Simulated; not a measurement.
A computed series for TiC: response to strain

Base system: TiC in the rock salt structure (space group Fm-3m, No. 225; relaxed with 0.1 eV smearing).

```
TiC
1.0
    0.00000     2.16652     2.16652
    2.16652     0.00000     2.16652
    2.16652     2.16652     0.00000
C Ti
1 1
Direct
  0.00000   0.00000   0.00000
  0.50000   0.50000   0.50000
```

Cartesian axes are those of the cell as printed.

Strains are applied to the cell and any free atomic positions relax.

All numbers come from DFT with PBE, PAW potentials and a 420 eV plane-wave cutoff, no spin-orbit coupling.

Candidates:
(a) uniaxial strain ε_zz = −1.73 %
(b) isotropic strain +5.04 %
(c) isotropic strain −5.76 %

Notes on the quantities. energy relative to the base: free energy F.

Question: Order them by energy relative to the base, lowest first.

Answer: (a) uniaxial strain ε_zz = −1.73 % (+5.2 meV/atom), (b) isotropic strain +5.04 % (+156 meV/atom), (c) isotropic strain −5.76 % (+0.283 eV/atom)

No phonon test of stability was made. The final runs are not spin-polarised.
